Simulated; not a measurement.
LiNbO3, pressure series

The reference is LiNbO$_{3}$ in its paraelectric high-temperature phase (space group R-3c, No. 167), not the ferroelectric R3c ground state. Symmetry keeps the cell non-polar throughout.

```yaml
crystal:
  lattice:
    - [2.61149, 1.50775, 4.59834]
    - [-2.61149, 1.50775, 4.59834]
    - [0.00000, -3.01549, 4.59834]
  atoms:
    - { symbol: Li, position: [0.75000, 0.75000, 0.75000] }
    - { symbol: Li, position: [0.25000, 0.25000, 0.25000] }
    - { symbol: Nb, position: [0.00000, 0.00000, 0.00000] }
    - { symbol: Nb, position: [0.50000, 0.50000, 0.50000] }
    - { symbol: O, position: [0.63037, 0.86963, 0.25000] }
    - { symbol: O, position: [0.36963, 0.13037, 0.75000] }
    - { symbol: O, position: [0.25000, 0.63037, 0.86963] }
    - { symbol: O, position: [0.75000, 0.36963, 0.13037] }
    - { symbol: O, position: [0.86963, 0.25000, 0.63037] }
    - { symbol: O, position: [0.13037, 0.75000, 0.36963] }
```

Cell and atoms are relaxed at each pressure.

The values are results of PBE (PAW, no spin-orbit coupling), not measurements.

```
case              band gap  lattice parameter a  smallest direct gap
----------------  --------  -------------------  -------------------
base               2.50 eV              5.223 Å              2.63 eV
pressure −2 GPa    2.46 eV              5.249 Å              2.60 eV
pressure −1 GPa    2.48 eV              5.236 Å              2.61 eV
pressure 0.3 GPa   2.51 eV              5.220 Å              2.63 eV
pressure 0.7 GPa   2.52 eV              5.215 Å              2.63 eV
pressure 1.5 GPa   2.54 eV              5.205 Å              2.64 eV
pressure 3 GPa     2.57 eV              5.188 Å              2.66 eV
pressure 5 GPa     2.61 eV              5.167 Å              2.68 eV
pressure 7.5 GPa         …                    …                    …
pressure 10 GPa    2.67 eV              5.121 Å              2.73 eV
```

Task: What belongs in the blanks?

Result: 
- pressure 7.5 GPa, band gap: 2.65 eV
- pressure 7.5 GPa, lattice parameter a: 5.143 Å
- pressure 7.5 GPa, smallest direct gap: 2.71 eV

Load acts through the strain it causes; cell and atoms are relaxed under it. Stability against distortions was not tested. No other phases were tried under pressure.
